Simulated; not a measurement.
**A computed series for Na2Te: response to strain**

Take Na2Te in the anti-fluorite structure (space group Fm-3m, No. 225; a = 7.246 Å) as the base. Axes: x, y, z lie along the cube axes.

Strains are applied to the cell and any free atomic positions relax; under biaxial strain the out-of-plane vector relaxes too.

The values are results of an electronic-structure code, PBEsol, PAW, cutoff 420 eV, no spin-orbit coupling, not measurements.

| biaxial strain, plane normal [111], relaxed out of plane (%) | out-of-plane strain (%) |
|---|---|
| 0 | 0.00 |
| 0.42 | ? |
| 0.83 | -0.52 |
| 1.25 | -0.79 |
| 1.67 | -1.08 |
| 2.08 | -1.34 |
| 2.5 | -1.61 |

Fit ε⊥ = −νε + γε² (strains in %) to the rows shown and predict the withheld row.

Least squares on the printed values gives ν = 0.63 (the biaxial Poisson response) and γ = -0.007 (largest residual 0.01 %); this predicts -0.26 %, and the run gives -0.26 %, in agreement.

No phonon test of stability was made.
